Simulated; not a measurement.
Several settings converged on metallic 1T-type MoS2 (octahedral Mo, 3 atoms in the cell; R3m only because one atom is moved off its site, so not the semiconducting 3R phase)

```yaml
crystal:
  lattice:
    - [1.60286, 0.92541, 6.35696]
    - [-1.60286, 0.92541, 6.35696]
    - [0.00000, -1.85083, 6.35696]
  atoms:
    - { symbol: Mo, position: [0.00262, 0.00262, 0.00262] }
    - { symbol: S, position: [0.24885, 0.24885, 0.24885] }
    - { symbol: S, position: [0.75115, 0.75115, 0.75115] }
```

Base method: PBEsol, default PAW files made with PBE (plane waves).

Base settings: basis.ecutwfc = 30.9 Ry; kpoints.mp_grid.grid = 12 12 12; hamiltonian.xc = pbesol; hamiltonian.pseudopotentials = {kind: paw} (the program's default PAW files); scf.occupations.method = fermi_dirac; scf.occupations.width = 0.0073 Ry.

The count of work is k-points × plane waves × bands × iterations; it is no time. Core times come from one kind of shared machine, to one figure; runs under 30 s give none.

**The width of Fermi-Dirac smearing**

In this ladder: kpoints.mp_grid.grid = 20 20 20.

Narrow widths need finer meshes than wide ones, so the last steps can hold mesh noise.

Only quantities that move along the ladder and can be compared are tabulated; pressure and forces are left out, as mesh noise rules them at narrow widths.

| scf.occupations.width | free energy less the last step's (meV/atom) | energy extrapolated to zero width less the last step's (meV/atom) |
|---|---|---|
| 0.0735 Ry | -938.64 | 32.70 |
| 0.0367 Ry | -217.10 | 13.89 |
| 0.022 Ry | -70.96 | 6.14 |
| 0.0147 Ry | -28.64 | 2.06 |
| 0.0073 Ry | -5.33 | 0.00 |
| 0.0037 Ry | 0.00 | 0.00 |

Widest scf.occupations.width that holds the energy extrapolated to zero width within 1 meV/atom of the last step, with all finer ones: 0.0073 Ry; the step before is off by 2.1 meV/atom.

Widest scf.occupations.width that holds the free energy within 2 meV/atom: not settled: the last two steps still differ by 5.3 meV/atom, over half the tolerance, so the ladder does not show it.

The extrapolation to zero width removes most of the smearing's effect on the energy.

**The width of Methfessel-Paxton smearing**

In this ladder: kpoints.mp_grid.grid = 20 20 20; scf.occupations.method = methfessel_paxton.

Narrow widths need finer meshes than wide ones, so the last steps can hold mesh noise.

Only quantities that move along the ladder and can be compared are tabulated; pressure and forces are left out, as mesh noise rules them at narrow widths.

```tsv
scf.occupations.width	free energy less the last step's (meV/atom)
0.0735 Ry	12.74
0.0367 Ry	2.63
0.022 Ry	0.39
0.0147 Ry	-0.04
0.0073 Ry	-0.05
0.0037 Ry	0.00
```

Widest scf.occupations.width that holds the free energy within 0.5 meV/atom of the last step, with all finer ones: 0.022 Ry; the step before is off by 2.6 meV/atom.

**The mesh under tetrahedron occupations**

In this ladder: scf.occupations.method = tetrahedron; scf.occupations.width = default.

Only quantities that move along the ladder and can be compared are tabulated.

| kpoints.mp_grid.grid | free energy less the last step's (meV/atom) | pressure (GPa) | largest difference of a force vector from the last step's (eV/Å) | count of work / last | core time / last (rough) |
|---|---|---|---|---|---|
| 5 5 5 | 7.44 | -7.90 | 0.274 | 0.0093 | – |
| 6 6 6 | -5.11 | -7.74 | 0.046 | 0.016 | – |
| 8 8 8 | 5.43 | -7.66 | 0.077 | 0.032 | – |
| 9 9 9 | -1.02 | -7.65 | 0.047 | 0.042 | – |
| 12 12 12 | 0.71 | -7.62 | 0.034 | 0.092 | – |
| 14 14 14 | -0.60 | -7.61 | 0.009 | 0.14 | – |
| 18 18 18 | -0.05 | -7.60 | 0.007 | 0.28 | 0.3 |
| 22 22 22 | -0.04 | -7.60 | 0.003 | 0.50 | 0.5 |
| 28 28 28 | 0.00 | -7.59 | 0.000 | 1.0 | 1 |

Coarsest kpoints.mp_grid.grid that holds the pressure within 0.2 GPa of the last step, with all finer ones: 6 6 6, at 0.016 of the last step's count of work; the step before is off by 0.31 GPa.

Coarsest kpoints.mp_grid.grid that holds the free energy within 2 meV/atom of the last step, with all finer ones: 9 9 9, at 0.042 of the last step's count of work; the step before is off by 5.4 meV/atom.

Coarsest kpoints.mp_grid.grid that holds the forces within 0.02 eV/Å of the last step, with all finer ones: 14 14 14, at 0.14 of the last step's count of work; the step before is off by 0.034 eV/Å.

On the base run: the starting cell comes from a database of computed structures (which also holds hypothetical and non-ambient phases and stackings), without a prior relaxation at this level. Its lattice was rescaled by up to half a per cent. One atom was moved a little off its site on purpose. Spin polarisation is off. In the base run, with a pressure of about -7 GPa the cell is away from its equilibrium volume at this level. In the base run, forces exceed 1 eV/Å. The program's pressure includes its estimate of the finite-basis (Pulay) stress.

Left out of this page: 4 runs of the series outside the window shown, repeating another row's setting, or not comparable.

Keys are those of the program.
